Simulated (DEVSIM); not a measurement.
Device: TiN/Si3N4/p-Ge capacitor, at 400 K.

```tsv
layer (left to right)	material	thickness (nm)	Na (cm⁻³)
1	Si3N4	9.40	-
2	Ge	2000	9.1e16
```

Metal gate on the left, work function 4.7 eV. Fixed charge at the semiconductor interface -8.9e11 cm⁻² (in units of +e); interface traps 2.8e11 cm⁻² eV⁻¹, uniform in energy, neutral level at 0.5 of the gap above the valence band.

Constants are typed, rounded textbook-type inputs, not results; the design itself was drawn at random and stands for no fabricated device. Values at 300 K; Nc and Nv go as T^1.5, mobilities as T to minus their exponent, the gap by Varshni's rule with the affinity fixed.

| parameter | Si3N4 | Ge |
|---|---|---|
| gap (eV) | 5.1 | 0.664 |
| affinity (eV) | 2.1 | 4 |
| permittivity | 7.5 | 16 |
| Nc (cm⁻³) | - | 1.04e19 |
| Nv (cm⁻³) | - | 6e18 |
| Varshni α (eV/K) | - | 0.000477 |
| Varshni β (K) | - | 235 |

DEVSIM, 1D Poisson equation in equilibrium, Boltzmann statistics, complete ionisation; no quantum confinement or tunnelling. Metal contacts follow the ideal Schottky-Mott rule: no Fermi-level pinning, no interface dipoles.

The gate work function was swept, all else fixed.

```
gate work function (eV)  flat-band voltage (V)  threshold voltage (band bending 2φF) (V)
-----------------------  ---------------------  ----------------------------------------
4.4                                       0.13                                      0.59
4.55                                      0.28                                      0.74
4.7                                       0.43                                      0.89
4.85                                      0.58                                      1.04
5                                         0.73                                      1.19
```

From the first row to the last the flat-band voltage goes from 0.13 to 0.73. From the first row to the last the threshold voltage (band bending 2φF) goes from 0.59 to 1.19.
